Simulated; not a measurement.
# MnSi with two functionals, biaxial strain +1.90 %, plane normal [001], relaxed out of plane

Consider MnSi (space group P2_13, No. 198; a = 4.518 Å; ferromagnetic). Axes: x, y, z lie along the cube axes.

(Cell as relaxed with PBE.)

Levels (PAW): PBE (420 eV, no spin-orbit coupling); r2SCAN (500 eV, spin-orbit coupling left out).

Each level relaxes its own structure.

```json
[
 {"base": "volume per atom", "PBE": "11.53 Å³", "r2SCAN": "11.83 Å³"},
 {"base": "lattice parameter a", "PBE": "4.518 Å", "r2SCAN": "4.557 Å"},
 {"base": "band gap", "PBE": "zero", "r2SCAN": "zero"},
 {"base": "largest site moment", "PBE": "0.98 μB", "r2SCAN": "2.19 μB"}
]
```

Now apply this change: tensile biaxial strain of 1.90 % in the plane normal to [001], as in epitaxy on a mismatched substrate; the out-of-plane cell vector and the atoms relax.

```csv
quantity,PBE,r2SCAN
shortest interatomic distance,2.295 Å,(withheld)
largest site moment,1.00 μB,(withheld)
magnetic state,ferromagnetic,(withheld)
```

Given the PBE results, estimate those of r2SCAN.


- shortest interatomic distance, r2SCAN: 2.338 Å
- largest site moment, r2SCAN: 2.24 μB
- magnetic state, r2SCAN: ferromagnetic

PBE's shortest interatomic distance lies 0.0421 Å below r2SCAN's (1.8 %); PBE's largest site moment lies 1.24 μB below r2SCAN's; the two agree on the magnetic state. Neither level is exact; r2SCAN is the comparison here, not a measurement.

The magnetic state is the one reached from the starting moments; the real material's order can differ, and small cells can't hold many antiferromagnetic ones. Without a gap, meshes like the base's 10×10×10 leave anisotropic stresses uncertain by several tenths of a GPa, and small strain energies with them. Stability against distortions was not tested.
